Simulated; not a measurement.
Starting geometry of a relaxation of a model of amorphous Si$_{26}$O$_{46}$, as a machine-learned potential (CHGNet) left it. It is a model cell: composition and starting density were chosen by hand, and all elements were melted together. Formal charges leave 12 electrons over.

```yaml
crystal:
  lattice:
    - [10.35140, 0.00000, 0.00000]
    - [0.00000, 10.35140, 0.00000]
    - [0.00000, 0.00000, 10.35140]
  atoms:
    - { symbol: Si, position: [0.92685, 0.64408, 0.92867] }
    - { symbol: Si, position: [0.74631, 0.03298, 0.91109] }
    - { symbol: Si, position: [0.38963, 0.71127, 0.10363] }
    - { symbol: Si, position: [0.52955, 0.21144, 0.60954] }
    - { symbol: Si, position: [0.35216, 0.05770, 0.76732] }
    - { symbol: Si, position: [0.50929, 0.85810, 0.89335] }
    - { symbol: Si, position: [0.81904, 0.71844, 0.56798] }
    - { symbol: Si, position: [0.96635, 0.48454, 0.66661] }
    - { symbol: Si, position: [0.41305, 0.45261, 0.99402] }
    - { symbol: Si, position: [0.78409, 0.26917, 0.74373] }
    - { symbol: Si, position: [0.08768, 0.83863, 0.60477] }
    - { symbol: Si, position: [0.86340, 0.85034, 0.30497] }
    - { symbol: Si, position: [0.81115, 0.05885, 0.12781] }
    - { symbol: Si, position: [0.09357, 0.99703, 0.83965] }
    - { symbol: Si, position: [0.02487, 0.98363, 0.37043] }
    - { symbol: Si, position: [0.01008, 0.28060, 0.21104] }
    - { symbol: Si, position: [0.45158, 0.47750, 0.51159] }
    - { symbol: Si, position: [0.30182, 0.25416, 0.16884] }
    - { symbol: Si, position: [0.01144, 0.55336, 0.19018] }
    - { symbol: Si, position: [0.29213, 0.96826, 0.22965] }
    - { symbol: Si, position: [0.65750, 0.49395, 0.88223] }
    - { symbol: Si, position: [0.54502, 0.72613, 0.64252] }
    - { symbol: Si, position: [0.46819, 0.48101, 0.24979] }
    - { symbol: Si, position: [0.16322, 0.57630, 0.46577] }
    - { symbol: Si, position: [0.43807, 0.96218, 0.50393] }
    - { symbol: Si, position: [0.81142, 0.42140, 0.33765] }
    - { symbol: O, position: [0.78448, 0.76762, 0.42298] }
    - { symbol: O, position: [0.35108, 0.10249, 0.16358] }
    - { symbol: O, position: [0.47245, 0.75899, 0.77674] }
    - { symbol: O, position: [0.86610, 0.55097, 0.25526] }
    - { symbol: O, position: [0.33548, 0.59324, 0.00765] }
    - { symbol: O, position: [0.20834, 0.10889, 0.80373] }
    - { symbol: O, position: [0.69892, 0.74267, 0.66491] }
    - { symbol: O, position: [0.16078, 0.72121, 0.52848] }
    - { symbol: O, position: [0.14182, 0.86826, 0.74952] }
    - { symbol: O, position: [0.30275, 0.83766, 0.13998] }
    - { symbol: O, position: [0.34292, 0.98077, 0.62847] }
    - { symbol: O, position: [0.94443, 0.32629, 0.34719] }
    - { symbol: O, position: [0.49871, 0.44480, 0.86307] }
    - { symbol: O, position: [0.39692, 0.96819, 0.89031] }
    - { symbol: O, position: [0.99942, 0.55207, 0.80552] }
    - { symbol: O, position: [0.41831, 0.63266, 0.23824] }
    - { symbol: O, position: [0.91542, 0.33547, 0.68640] }
    - { symbol: O, position: [0.08913, 0.47899, 0.56676] }
    - { symbol: O, position: [0.50754, 0.82206, 0.52360] }
    - { symbol: O, position: [0.11164, 0.57369, 0.31447] }
    - { symbol: O, position: [0.15780, 0.23617, 0.22878] }
    - { symbol: O, position: [0.43937, 0.33062, 0.56178] }
    - { symbol: O, position: [0.36769, 0.95077, 0.36612] }
    - { symbol: O, position: [0.69030, 0.11761, 0.03687] }
    - { symbol: O, position: [0.76482, 0.97283, 0.25115] }
    - { symbol: O, position: [0.86193, 0.96738, 0.00159] }
    - { symbol: O, position: [0.54841, 0.48161, 0.38466] }
    - { symbol: O, position: [0.67680, 0.26252, 0.62832] }
    - { symbol: O, position: [0.46642, 0.16568, 0.74750] }
    - { symbol: O, position: [0.80540, 0.12020, 0.79409] }
    - { symbol: O, position: [0.09501, 0.96702, 0.51377] }
    - { symbol: O, position: [0.13875, 0.97824, 0.25960] }
    - { symbol: O, position: [0.64588, 0.92735, 0.85720] }
    - { symbol: O, position: [0.73286, 0.35259, 0.86597] }
    - { symbol: O, position: [0.53272, 0.08993, 0.50706] }
    - { symbol: O, position: [0.31799, 0.32768, 0.02669] }
    - { symbol: O, position: [0.85528, 0.56418, 0.58287] }
    - { symbol: O, position: [0.36987, 0.35618, 0.27008] }
    - { symbol: O, position: [0.02575, 0.64728, 0.06436] }
    - { symbol: O, position: [0.51449, 0.57560, 0.61407] }
    - { symbol: O, position: [0.52962, 0.45145, 0.10757] }
    - { symbol: O, position: [0.93711, 0.80071, 0.62841] }
    - { symbol: O, position: [0.51441, 0.77796, 0.02911] }
    - { symbol: O, position: [0.02479, 0.40958, 0.12072] }
    - { symbol: O, position: [0.31162, 0.52962, 0.46662] }
    - { symbol: O, position: [0.92148, 0.16759, 0.15027] }
```

Computed with PBE (plane waves to 420 eV, PAW). Sampling: the zone centre alone; Fermi-Dirac width 0.02 eV; no spin polarisation. The cell is held.

Bonds are counted up to Si-Si 2.60 Å, Si-O 1.92 Å, O-O 1.58 Å. Two cations that share two anions don't count as bonded, nor two that share one unless they lie closer than Si-Si 2.38 Å.

Problem. What does the relaxation do?

Solution. The energy falls by 12 meV/atom in 13 steps, and the largest force component goes from 1.60 to 0.021 eV/Å. Self-consistency was reached. A later point on a denser mesh shows stress components of up to 3.3 GPa. Mean coordination at one set of cut-offs (Si-Si bonds count as well as Si-O): Si 3.62 to 3.62, O 2.00 to 2.00.

Problem. How do the atoms move (Å, apart from the cell's own change and a common shift)?

Solution. 
```csv
atom,dx,dy,dz
Si21,-0.51,-0.04,-0.32
O60,-0.47,0.00,-0.37
Si26,-0.08,0.08,0.55
O48,0.42,-0.04,-0.37
Si14,0.48,0.21,0.18
O39,-0.50,-0.06,-0.21
O49,0.37,-0.11,-0.38
O54,0.35,-0.27,-0.26
Si4,0.32,-0.10,-0.34
Si9,-0.42,0.06,-0.18
O67,-0.35,0.13,-0.25
O32,0.23,0.12,-0.37
O55,0.24,-0.06,-0.37
O61,0.26,-0.10,-0.34
O30,-0.14,0.02,0.41
O42,-0.37,0.09,-0.20
O27,0.29,0.14,0.28
O31,-0.36,0.10,-0.21
Si5,0.18,0.02,-0.38
O62,-0.41,0.09,-0.07
O68,0.16,0.02,0.39
O53,-0.10,0.20,-0.35
O70,-0.29,-0.01,0.30
Si25,0.25,-0.09,-0.32
O37,0.18,-0.02,-0.37
Si15,0.19,0.23,0.23
Si3,-0.29,0.08,-0.23
Si19,-0.17,-0.03,0.33
Si23,-0.28,0.13,-0.22
O36,-0.20,0.15,-0.26
O44,0.15,-0.05,0.32
O65,-0.15,-0.04,0.31
Si7,0.21,0.05,0.27
O38,-0.19,-0.06,0.29
O58,0.20,0.01,0.29
O72,-0.22,-0.03,0.26
Si16,-0.21,-0.04,0.26
O41,0.07,-0.06,0.32
O40,0.07,0.04,-0.32
O66,0.26,-0.06,-0.19
O35,0.21,0.11,0.21
O63,0.21,0.05,0.22
O46,-0.09,-0.06,0.29
Si8,0.12,-0.02,0.28
O69,-0.23,-0.03,-0.20
O45,0.21,-0.08,-0.20
Si11,0.15,-0.01,0.26
O51,0.08,-0.28,0.03
O43,0.03,0.02,0.28
Si18,-0.26,0.07,-0.07
Si12,0.19,-0.02,0.19
Si1,0.17,0.12,0.17
Si17,0.16,0.00,-0.21
O64,-0.20,0.10,-0.13
Si24,0.06,-0.06,0.24
O50,-0.09,-0.19,0.14
O34,0.07,-0.05,0.23
O28,-0.16,0.11,-0.12
O57,0.05,-0.05,0.22
O29,0.02,-0.01,-0.22
Si22,0.15,-0.04,-0.14
O47,-0.18,-0.02,0.07
Si6,-0.02,-0.03,-0.19
O56,-0.01,0.05,0.18
Si13,-0.04,-0.14,0.08
O71,0.06,-0.07,0.11
Si20,0.05,0.05,-0.12
O33,0.09,0.01,0.09
Si2,-0.01,-0.06,0.09
O59,0.05,-0.08,0.03
O52,0.04,-0.02,0.06
Si10,-0.02,-0.05,-0.02
```
